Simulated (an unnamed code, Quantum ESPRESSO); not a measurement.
A Quantum ESPRESSO input for a self-consistent single point of TiNbB4 (P6/mmm, 6 atoms in the cell) (DFT, PBEsol, plane waves, SSSP 1.1.2 efficiency (PBE) pseudopotentials):

```fortran
&control
   calculation = 'scf'
   prefix = 'run'
   outdir = './out'
   pseudo_dir = './'
   tprnfor = .true.
   tstress = .true.
/
&system
   ibrav = 4
   celldm(1) = 5.8336407996
   celldm(3) = 2.137792796465
   nat = 6
   ntyp = 3
   ecutwfc = 50
   ecutrho = 400
   occupations = 'smearing'
   smearing = 'fd'
   degauss = 0.0073499
   input_dft = 'pbesol'
/
&electrons
   conv_thr = 1.0d-10
   mixing_beta = 0.7
/
ATOMIC_SPECIES
Ti    47.8670  ti_pbe_v1.4.uspp.F.UPF
Nb    92.9064  Nb.pbe-spn-kjpaw_psl.0.3.0.UPF
B     10.8100  b_pbe_v1.4.uspp.F.UPF
ATOMIC_POSITIONS angstrom
Ti    0.0000000000    0.0000000000    3.2997150000
Nb    0.0000000000    0.0000000000    0.0000000000
B     0.0000000000    1.7822974674    4.8886597611
B     1.5435148839    0.8911487337    1.7107702389
B     1.5435148839    0.8911487337    4.8886597611
B     0.0000000000    1.7822974674    1.7107702389
K_POINTS automatic
10 10 4  0 0 0
```

Task: Give the unnamed-code input for the same structure, mesh, smearing and functional.

Result: One input that does it (others would too):

Unnamed-code input:
```yaml
crystal:
  lattice:
    - [3.087030, 0.000000, 0.000000]
    - [-1.543515, 2.673446, 0.000000]
    - [0.000000, 0.000000, 6.599430]
  atoms:
    - { symbol: Ti, position: [0.000000, 0.000000, 0.500000] }
    - { symbol: Nb, position: [0.000000, 0.000000, 0.000000] }
    - { symbol: B, position: [0.333333, 0.666667, 0.740770] }
    - { symbol: B, position: [0.666667, 0.333333, 0.259230] }
    - { symbol: B, position: [0.666667, 0.333333, 0.740770] }
    - { symbol: B, position: [0.333333, 0.666667, 0.259230] }
kpoints:
  mp_grid: { grid: [10, 10, 4] }
hamiltonian:
  xc: pbesol
  pseudopotentials: { paw: { folder: ./paw }, kind: paw }
scf:
  occupations: { method: fermi_dirac, width: 0.1 }
output:
  forces: true
  eigenvalues: true
  stress: true
```

Basis, cutoffs, solver keys and any potentials are the target program's own. This input uses DFT, PBEsol, plane waves, PAW files made with PBE.

The starting cell comes from a database of computed structures (which also holds hypothetical and non-ambient phases and stackings), without a prior relaxation at this level. Its lattice was rescaled by a random factor within 2.5 % of one.
